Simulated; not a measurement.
# B20 RhSi (1 1 1) on silicon (1 1 1) (film strained to the substrate, started from cuts of the bulks and a machine-learned relaxation; slabs Si30 and Si16Rh16, which can lie off the formulas)

A periodic stack without vacuum, B20 RhSi (1 1 1) on silicon (1 1 1) (film strained to the substrate, started from cuts of the bulks and a machine-learned relaxation; slabs Si30 and Si16Rh16, which can lie off the formulas): substrate slab Si30, film Si16Rh16, surface cells [[1, -2], [1, 1]] and [[0, -1], [1, 0]], film strained by +0.4 and +0.4 %, outermost planes Si/Si and Si/Rh as cut, which need not be the usual terminations and can put a slab off its formula.

The start was prepared with a machine-learned potential, and the result is one local minimum, with the in-plane cell held and forces under 0.04 eV/Å; the film can end far from its bulk form.

These are PBE (plane waves to 420 eV, PAW) values and carry that method's errors. No spin–orbit coupling; the runs are not spin-polarised; PBE gaps are too small against experiment. Its k-point mesh 5×5×1, Fermi–Dirac width 0.05 eV.

The interface area is 38.9 Å². The period is 27.01 Å, the heights between the nearest atoms of the two slabs at the two interfaces is 2.34 and 1.10 Å and the Rh–Si contacts across the interfaces within 1.22 times the sum of covalent radii is 11, mean 2.54 Å. The Si–Si contacts across the interfaces within 1.22 times the sum of covalent radii is 4, mean 2.38 Å. The estimate of the barrier is withheld, since the two interfaces are unlike and the slope of the mean potential energy in the substrate comes out as -1.4 MV/cm × e.

```
CELL_PARAMETERS angstrom
      6.68978     0.00411     0.36302
     -3.34378     5.79928    -0.27775
      1.46129     2.43950    27.08929
ATOMIC_POSITIONS crystal
  Si 0.92926 0.79537 0.05354
  Si 0.61866 0.10718 0.05996
  Si 0.28590 0.48476 0.05329
  Si 0.96994 0.48892 0.02413
  Si 0.64137 0.80661 0.01355
  Si 0.31420 0.13865 0.03622
  Si 0.93409 0.10391 0.17187
  Si 0.59463 0.43951 0.17047
  Si 0.25882 0.76831 0.17073
  Si 0.94538 0.78130 0.14048
  Si 0.61641 0.11284 0.14531
  Si 0.27950 0.44809 0.14034
  Si 0.85254 0.39601 0.28821
  Si 0.52007 0.73003 0.28747
  Si 0.18777 0.06292 0.28828
  Si 0.87327 0.07344 0.25934
  Si 0.53744 0.40638 0.25849
  Si 0.20299 0.73907 0.25864
  Si 0.78197 0.69087 0.40479
  Si 0.44837 0.02113 0.40501
  Si 0.11764 0.35707 0.40478
  Si 0.79966 0.36608 0.37618
  Si 0.46724 0.69990 0.37511
  Si 0.13434 0.03308 0.37580
  Si 0.71155 0.98628 0.52161
  Si 0.38117 0.31663 0.52147
  Si 0.04141 0.64663 0.52154
  Si 0.72948 0.66194 0.49251
  Si 0.39367 0.99129 0.49268
  Si 0.06396 0.32609 0.49252
  Si 0.35248 0.26612 0.60837
  Si 0.94362 0.59369 0.60844
  Si 0.68034 0.00276 0.60849
  Si 0.30854 0.61183 0.63528
  Rh 0.88684 0.29442 0.66743
  Rh 0.38607 0.00335 0.66736
  Rh 0.59523 0.50457 0.66711
  Rh 0.97600 0.94521 0.63513
  Si 0.65558 0.87615 0.70282
  Si 0.16775 0.20151 0.70274
  Si 0.98092 0.68912 0.70278
  Si 0.58005 0.24342 0.73785
  Rh 0.16471 0.93793 0.76973
  Rh 0.66227 0.62772 0.76910
  Rh 0.85578 0.13156 0.76977
  Rh 0.25124 0.57963 0.73015
  Si 0.93455 0.51121 0.80283
  Si 0.43648 0.82859 0.80253
  Si 0.25139 0.32593 0.80249
  Si 0.85022 0.87466 0.83755
  Rh 0.43309 0.56563 0.86921
  Rh 0.93246 0.26686 0.87050
  Rh 0.13395 0.76514 0.87089
  Rh 0.52353 0.21155 0.83203
  Si 0.20190 0.14102 0.90510
  Si 0.71608 0.46290 0.90549
  Si 0.52119 0.95459 0.90481
  Si 0.12731 0.50290 0.93868
  Rh 0.70091 0.19157 0.97295
  Rh 0.19778 0.89164 0.97036
  Rh 0.40695 0.40056 0.96802
  Rh 0.79819 0.84430 0.92713
```
